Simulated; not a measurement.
Levels about the gap of amorphous Si24O48Mo (73 atoms in a cell of 1105 Å³, 2.31 g/cm³; zone centre alone, so wide bands show as single levels with stretches between that a denser mesh fills), at the geometry that PBE relaxed, where it gives 0.9 GPa on a denser mesh. The participation number counts the atoms over which a state spreads; weights are charges in smoothed Voronoi cells. The levels come from a single point, so bond lengths are those of that geometry. Method of the levels: PBE, scalar-relativistic without spin-orbit coupling. Sampling: the zone centre alone; Fermi-Dirac width 0.02 eV; no spin polarisation, so a magnetic state of the Mo atom, which could lie lower and shift its levels, was not tried. The usual formal charges leave 6 electrons over, so the level spacing at the Fermi energy parts defect or band states and needn't be the band gap. At PBE the levels at the filled edge of the gap are localised (band-tail or defect states). The spacing of 0.50 eV is far above the smearing width, but the bands' dispersion away from the zone centre can change it, so it is a value of this cell and mesh.

The cell was made by melting and quenching with the CHGNet potential and then relaxed with DFT. O atoms were pushed apart under 1.9 Å during the dynamics, to hinder bonds among them. The hot cell started wider than the set density and was brought back towards it in steps. It is the lowest in DFT energy of 2 quenches. It is a model cell: composition and starting density were chosen by hand, and all elements were melted together. No dispersion term was used. Its density started from a set value of 2.31 and ended at 2.31 g/cm³. Cooling (nominally 400 K/ps over its main leg) ran many orders faster than in experiment, which tends to leave more defects and strain. Values belong to this one cell and scatter from quench to quench. The volume was held where the preparation left it, at a PBE pressure of 0.9 GPa. Stress components on the final sampling reach 1.2 GPa. On a 2×2×2 Γ-centred mesh force components of up to 0.20 eV/Å stay, since the relaxation ran on the zone centre alone.

| E - E(highest filled), eV | filling | participation number | largest on | weight O | weight Mo | weight Si |
|---|---|---|---|---|---|---|
| -4.21 | filled | 3.9 | O, 1 neighbours | 0.89 | 0.08 | 0.04 |
| -3.91 | filled | 4.8 | O, 2 neighbours | 0.82 | 0.09 | 0.09 |
| -3.50 | filled | 5.6 | Si, 3 neighbours | 0.53 | 0.15 | 0.31 |
| -0.81 | filled | 2.5 | Mo, 3 neighbours | 0.15 | 0.58 | 0.27 |
| 0.00 | filled | 2.4 | Mo, 3 neighbours | 0.27 | 0.64 | 0.09 |
| 0.50 | empty | 23.1 | Mo, 3 neighbours | 0.57 | 0.14 | 0.29 |
| 0.97 | empty | 4.0 | Mo, 3 neighbours | 0.36 | 0.43 | 0.21 |
| 1.44 | empty | 2.8 | Mo, 3 neighbours | 0.34 | 0.57 | 0.08 |
| 1.71 | empty | 5.5 | Mo, 3 neighbours | 0.38 | 0.35 | 0.27 |
| 1.74 | empty | 22.3 | Si, 4 neighbours | 0.60 | 0.02 | 0.38 |
| 2.12 | empty | 14.1 | Si, 4 neighbours | 0.54 | 0.01 | 0.45 |
| 2.37 | empty | 45.9 | Si, 4 neighbours | 0.66 | 0.01 | 0.33 |

Most localised among these is the filled level at +0.00 eV, on a Mo atom, which has 3 neighbours (O 1.70 Å, O 1.96 Å, Si 2.30 Å).
